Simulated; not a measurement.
**Element substitutions in Si**

The parent structure is Si (space group Ia-3, No. 206; a = 6.6583 Å).

Each row replaces one element on all its sites; cell and atoms are relaxed.

Computed with PBE, no spin-orbit coupling, earlier PAW set.

| case | shortest interatomic distance | density | space group |
|---|---|---|---|
| base | 2.341 Å | 2.53 g/cm³ | Ia-3 (No. 206) |
| Si → Ru | 2.318 Å | 9.59 g/cm³ | Ia-3 (No. 206) |
| Si → P | 2.267 Å | 2.77 g/cm³ | Ia-3 (No. 206) |
| Si → V | 2.221 Å | 5.46 g/cm³ | Ia-3d (No. 230) |

Stability against distortions was not tested. As relaxed here, Ru, P and V are hypothetical phases, not in the database extracts checked. Starting moments died away, wholly or in part, for Si → V; another magnetic solution may exist. All final runs are without spin polarisation. This is not the structure that Si has at room temperature and ambient pressure.
